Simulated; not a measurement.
GaP, response to strain

Take GaP in the zinc blende structure (space group F-43m, No. 216) as the base.

```
CELL_PARAMETERS angstrom
      0.00000     2.75299     2.75299
      2.75299     0.00000     2.75299
      2.75299     2.75299     0.00000
ATOMIC_POSITIONS crystal
  Ga 0.00000 0.00000 0.00000
  P  0.25000 0.25000 0.25000
```

Cartesian axes are those of the cell as printed.

Strains are applied to the cell and any free atomic positions relax; under biaxial strain the out-of-plane vector relaxes too.

Computed with DFT with PBE, PAW potentials and a 420 eV plane-wave cutoff, without spin-orbit coupling.

Computed cases, in order: biaxial strain −3.00 %, plane normal [001], relaxed out of plane; biaxial strain −2.50 %, plane normal [001], relaxed out of plane; biaxial strain −2.00 %, plane normal [001], relaxed out of plane; biaxial strain −1.50 %, plane normal [001], relaxed out of plane; biaxial strain −1.00 %, plane normal [001], relaxed out of plane; biaxial strain −0.50 %, plane normal [001], relaxed out of plane; the unstrained base; biaxial strain +0.50 %, plane normal [001], relaxed out of plane; biaxial strain +1.00 %, plane normal [001], relaxed out of plane; biaxial strain +1.50 %, plane normal [001], relaxed out of plane; biaxial strain +2.00 %, plane normal [001], relaxed out of plane; biaxial strain +2.50 %, plane normal [001], relaxed out of plane; biaxial strain +3.00 %, plane normal [001], relaxed out of plane.

Between which two neighbouring cases does the gap turn between direct and indirect?

Between biaxial strain −0.50 %, plane normal [001], relaxed out of plane (1.58 eV, indirect, Γ → N) and the unstrained base (1.58 eV, direct at Γ). The whole series: biaxial strain −3.00 %, plane normal [001], relaxed out of plane: 1.32 eV, indirect, Γ → Γ–X (87 % along); biaxial strain −2.50 %, plane normal [001], relaxed out of plane: 1.38 eV, indirect, Γ → Γ–X (87 % along); biaxial strain −2.00 %, plane normal [001], relaxed out of plane: 1.43 eV, indirect, Γ → Γ–X (87 % along); biaxial strain −1.50 %, plane normal [001], relaxed out of plane: 1.49 eV, indirect, Γ → Γ–X (87 % along); biaxial strain −1.00 %, plane normal [001], relaxed out of plane: 1.54 eV, indirect, Γ → Γ–X (87 % along); biaxial strain −0.50 %, plane normal [001], relaxed out of plane: 1.58 eV, indirect, Γ → N; the unstrained base: 1.58 eV, direct at Γ; biaxial strain +0.50 %, plane normal [001], relaxed out of plane: 1.50 eV, direct at Γ; biaxial strain +1.00 %, plane normal [001], relaxed out of plane: 1.42 eV, direct at Γ; biaxial strain +1.50 %, plane normal [001], relaxed out of plane: 1.34 eV, direct at Γ; biaxial strain +2.00 %, plane normal [001], relaxed out of plane: 1.26 eV, direct at Γ; biaxial strain +2.50 %, plane normal [001], relaxed out of plane: 1.18 eV, direct at Γ; biaxial strain +3.00 %, plane normal [001], relaxed out of plane: 1.11 eV, direct at Γ.

Whether these cells are dynamically stable was not tested. The real GaP has an indirect gap at ambient pressure; PBE orders its close-lying valleys differently. k-point labels follow each cell's own Brillouin zone.
